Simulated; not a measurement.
Base system: BaTiO₃ (space group P4mm, No. 99; a = 3.9855 Å, c = 4.2013 Å).

(Cell as relaxed with PBE.)

Levels (PAW): PBE (420 eV, scalar-relativistic without spin-orbit coupling); PBEsol (420 eV, no SOC).

Each level relaxes its own structure.

```csv
base,PBE,PBEsol
volume per atom,13.35 Å³,12.65 Å³
lattice parameter a,3.985 Å,3.955 Å
band gap,1.84 eV,1.85 eV
```

Modification: every lattice vector is shortened by 3.56 %, atoms relaxed at fixed cell.

```json
[
 {"quantity": "shift of the gap caused by the change", "PBE": "+0.14 eV", "PBEsol": "+0.07 eV"},
 {"quantity": "gap character", "PBE": "indirect, A → Γ", "PBEsol": "direct at Γ"},
 {"quantity": "pressure (mean of the normal stresses, compression positive)", "PBE": "18.14 GPa", "PBEsol": "22.03 GPa"}
]
```

PBE's shift of the gap caused by the change lies 0.07 eV above PBEsol's; they disagree on the gap character; PBE's pressure lies 3.89 GPa below PBEsol's. Neither level is exact; PBEsol is the comparison here, not a measurement.

The cells carry an imposed strain or load. No phonon test of stability was made. All final runs are without spin polarisation.
